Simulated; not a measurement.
# SnS2: 1 layer

Consider SnS2 in the CdI2 type structure (space group P-3m1, No. 164; a = 3.661 Å, c = 5.965 Å; layered, stacked along the Cartesian z axis).

One thing is altered: a free-standing slab of 1 layer (3 atoms, 3 a layer) is cut normal to the stacking axis, with 15 Å of vacuum and the in-plane cell relaxed.

Level of theory: r2SCAN+rVV10 (plane waves to 500 eV, PAW, without spin-orbit coupling). Settings: 10×10×1 k-points, 0.05 eV Fermi–Dirac smearing, for the changed cell.

The band gap grows by 0.19 eV (1.76 eV → 1.95 eV) and the gap character comes out as indirect, Γ–M (31 % along) → M. The smallest direct gap shrinks by 0.02 eV, from 2.23 eV to 2.21 eV and the excess energy per area of both faces (slab less bulk energy over the cell's area: twice a surface energy) comes out as 0.26 J/m². The thickness between the outermost nuclei is 2.93 Å and the in-plane lattice parameter a shrinks by 0.006 Å to 3.655 Å.

Final structure:

```xyz
3
Lattice="3.6551 0.0000 0.0000 1.8276 3.1654 0.0000 0.0000 0.0000 17.9291" Properties=species:S:1:pos:R:3 pbc="T T T"
S      3.6551     2.1103     7.4985
Sn     0.0000     0.0000     8.9645
S      1.8276     1.0551    10.4306
```

Slab and bulk use different k-meshes, which limits the precision of the excess energy. Stability against distortions was not tested.

The program is an electronic-structure code.
